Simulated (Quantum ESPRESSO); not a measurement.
# A self-consistent single point of a sheet of ZrS₂ (3 atoms in the cell) with Quantum ESPRESSO

Method: PBE, GBRV 1.5 ultrasoft (PBE) pseudopotentials (plane waves; Quantum ESPRESSO).

Input:

```fortran
&control
   calculation = 'scf'
   prefix = 'ZrS2'
   outdir = './tmp'
   pseudo_dir = './'
   tprnfor = .true.
   tstress = .true.
/
&system
   ibrav = 0
   nat = 3
   ntyp = 2
   ecutwfc = 40
   ecutrho = 320
   occupations = 'smearing'
   smearing = 'fd'
   degauss = 0.0073499
/
&electrons
   conv_thr = 1.0e-11
   mixing_beta = 0.3
/
ATOMIC_SPECIES
Zr    91.2240  zr_pbe_v1.uspp.F.UPF
S     32.0600  s_pbe_v1.4.uspp.F.UPF
ATOMIC_POSITIONS alat
Zr    0.0067224991    0.0059279452    2.3363112261
S     0.0004424067    0.5857736526    2.7544882658
S     0.4928349563    0.2743240006    1.9219070224
K_POINTS automatic
9 9 1  0 0 0
CELL_PARAMETERS angstrom
   3.6249910000     0.0000000000     0.0000000000
  -1.8124960000     3.1393350000     0.0000000000
   0.0000000000     0.0000000000    16.9473320000
```

Output (repeated stretches shortened):

```
     G-vector sticks info
     --------------------
     sticks:   dense  smooth     PW     G-vecs:    dense   smooth      PW
     Sum        1039     511    151               126033    44463    7325

     bravais-lattice index     =            0
     lattice parameter (alat)  =       6.8502  a.u.
     unit-cell volume          =    1301.4951 (a.u.)^3
     number of atoms/cell      =            3
     number of atomic types    =            2
     number of electrons       =        24.00
     number of Kohn-Sham states=           16
     kinetic-energy cutoff     =      40.0000  Ry
     charge density cutoff     =     320.0000  Ry
     scf convergence threshold =      1.0E-11
     mixing beta               =       0.3000
     number of iterations used =            8  plain     mixing
     Exchange-correlation=  SLA  PW   PBX  PBC
                           (   1   4   3   4   0   0   0)

     crystal axes: (cart. coord. in units of alat)
               a(1) = (   1.000000   0.000000   0.000000 )
               a(2) = (  -0.500000   0.866026   0.000000 )
               a(3) = (   0.000000   0.000000   4.675138 )

     reciprocal axes: (cart. coord. in units 2 pi/alat)
               b(1) = (  1.000000  0.577350 -0.000000 )
               b(2) = (  0.000000  1.154700  0.000000 )
               b(3) = (  0.000000 -0.000000  0.213897 )

     ./zr_pbe_v1.uspp.F.UPF
     Pseudo is Ultrasoft + core correction, Zval = 12.0
     Using radial grid of  887 points,  6 beta functions with:
     Q(r) pseudized with  6 coefficients,  rinner =    1.200   1.200   1.200
                                                       1.200   1.200

     ./s_pbe_v1.4.uspp.F.UPF
     Pseudo is Ultrasoft + core correction, Zval =  6.0
     Using radial grid of  907 points,  6 beta functions with:
     Q(r) pseudized with  8 coefficients,  rinner =    1.300   1.300   1.300
                                                       1.300   1.300

     atomic species   valence    mass     pseudopotential
     Zr               12.00    91.22400     Zr( 1.00)
     S                 6.00    32.06000     S ( 1.00)

     No symmetry found

   Cartesian axes

     site n.     atom                  positions (alat units)
         1        Zr     tau(   1) = (   0.0067225   0.0059279   2.3363112  )
         2        S      tau(   2) = (   0.0004424   0.5857737   2.7544883  )
         3        S      tau(   3) = (   0.4928350   0.2743240   1.9219070  )

     number of k points=    41  Fermi-Dirac smearing, width (Ry)=  0.0073
                       cart. coord. in units 2pi/alat
        k(    1) = (   0.0000000   0.0000000   0.0000000), wk =   0.0246914
        k(    2) = (   0.0000000   0.1283000   0.0000000), wk =   0.0493827
        k(    3) = (   0.0000000   0.2566001   0.0000000), wk =   0.0493827
   [... 38 lines left out ...]

     Dense  grid:   126033 G-vectors     FFT dimensions: (  40,  40, 192)

     Smooth grid:    44463 G-vectors     FFT dimensions: (  27,  27, 135)

     Initial potential from superposition of free atoms

     starting charge      23.9978, renormalised to      24.0000

     negative rho (up, down):  6.095E-02 0.000E+00

     Self-consistent Calculation

     iteration #  1     ecut=    40.00 Ry     beta= 0.30
     Davidson diagonalization with overlap
     ethr =  1.00E-02,  avg # of iterations =  2.6

     Threshold (ethr) on eigenvalues was too large:
     Diagonalizing with lowered threshold

     Davidson diagonalization with overlap
     ethr =  8.17E-04,  avg # of iterations =  1.6

     negative rho (up, down):  6.175E-02 0.000E+00

     total energy              =    -147.67285074 Ry
     estimated scf accuracy    <       0.19985195 Ry

     iteration #  2     ecut=    40.00 Ry     beta= 0.30
     Davidson diagonalization with overlap
     ethr =  8.33E-04,  avg # of iterations =  2.0

     negative rho (up, down):  6.250E-02 0.000E+00

     total energy              =    -147.68394444 Ry
     estimated scf accuracy    <       0.04005635 Ry

     iteration #  3     ecut=    40.00 Ry     beta= 0.30
     Davidson diagonalization with overlap
     ethr =  1.67E-04,  avg # of iterations =  2.0

     negative rho (up, down):  6.319E-02 0.000E+00

     total energy              =    -147.68875873 Ry
     estimated scf accuracy    <       0.00756580 Ry

   [... 10 blocks of this kind left out ...]

     iteration # 14     ecut=    40.00 Ry     beta= 0.30
     Davidson diagonalization with overlap
     ethr =  1.03E-12,  avg # of iterations =  3.0

     negative rho (up, down):  6.388E-02 0.000E+00

     total energy              =    -147.69025794 Ry
     estimated scf accuracy    <          3.0E-11 Ry

     iteration # 15     ecut=    40.00 Ry     beta= 0.30
     Davidson diagonalization with overlap
     ethr =  1.24E-13,  avg # of iterations =  2.8

     negative rho (up, down):  6.388E-02 0.000E+00

     End of self-consistent calculation

          k = 0.0000 0.0000 0.0000 (  5453 PWs)   bands (ev):

   -50.5602 -28.6125 -28.4619 -28.4554 -14.0614 -13.0007  -5.4610  -4.1152
    -4.0356  -2.6193  -1.6304  -1.6068   0.0301   0.1288   0.7337   3.2287

          k = 0.0000 0.1283 0.0000 (  5514 PWs)   bands (ev):

   -50.5577 -28.6053 -28.4951 -28.4627 -13.9397 -13.0046  -5.3023  -4.3523
    -4.0547  -2.3842  -2.3260  -1.9221   0.1079   0.4308   0.9425   2.8446

   [... 39 blocks of this kind left out ...]

     the Fermi energy is    -1.1980 ev

!    total energy              =    -147.69025795 Ry
     estimated scf accuracy    <          9.2E-12 Ry
     smearing contrib. (-TS)   =      -0.00007873 Ry
     internal energy E=F+TS    =    -147.69017921 Ry

     The total energy is F=E-TS. E is the sum of the following terms:
     one-electron contribution =    -565.42830413 Ry
     hartree contribution      =     283.35799120 Ry
     xc contribution           =     -34.65231147 Ry
     ewald contribution        =     169.03244518 Ry

     convergence has been achieved in  15 iterations

     negative rho (up, down):  6.388E-02 0.000E+00

     Forces acting on atoms (cartesian axes, Ry/au):

     atom    1 type  1   force =    -0.00466267   -0.00267972    0.00649057
     atom    2 type  2   force =    -0.00186941   -0.00857137   -0.01667415
     atom    3 type  2   force =     0.00653207    0.01125109    0.01018358

     Total force =     0.026439     Total SCF correction =     0.000012

     negative rho (up, down):  6.388E-02 0.000E+00
          total   stress  (Ry/bohr**3)                   (kbar)     P=        0.02
   0.00004332   0.00000564  -0.00001836            6.37        0.83       -2.70
   0.00000564   0.00001609  -0.00004341            0.83        2.37       -6.39
  -0.00001836  -0.00004341  -0.00005909           -2.70       -6.39       -8.69

   JOB DONE.
```

The run converged in 15 iterations.

The starting cell was generated: these elements placed on a structure prototype, without a prior relaxation; it need not be a known phase or ordering of this composition. Its atoms were displaced at random.

Cost on one core of a shared machine: roughly 3 min.
